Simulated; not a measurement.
## PtS2: response to strain

Base system: PtS2 in the CdI2 type structure (space group P-3m1, No. 164; a = 3.560 Å, c = 4.382 Å; layered; relaxed with 0.1 eV smearing). At this level the layers come much too close together and the cell is metallic, whereas real PtS2 is a semiconductor with a clearly longer c axis; the strain energies are those of this collapsed cell.

Strains are applied to the cell and any free atomic positions relax.

Computed with PBEsol-D3(BJ)/PAW, no spin-orbit coupling.

Candidates:
(a) isotropic strain −1.00 %
(b) isotropic strain +1.50 %
(c) isotropic strain −1.50 %

Notes on the quantities. energy relative to the base: free energy F.

Task: Order them by energy relative to the base, lowest first.

Result: (a) isotropic strain −1.00 % (+5.0 meV/atom), (b) isotropic strain +1.50 % (+10 meV/atom), (c) isotropic strain −1.50 % (+11 meV/atom)

No phonon test of stability was made. All final runs are without spin polarisation.
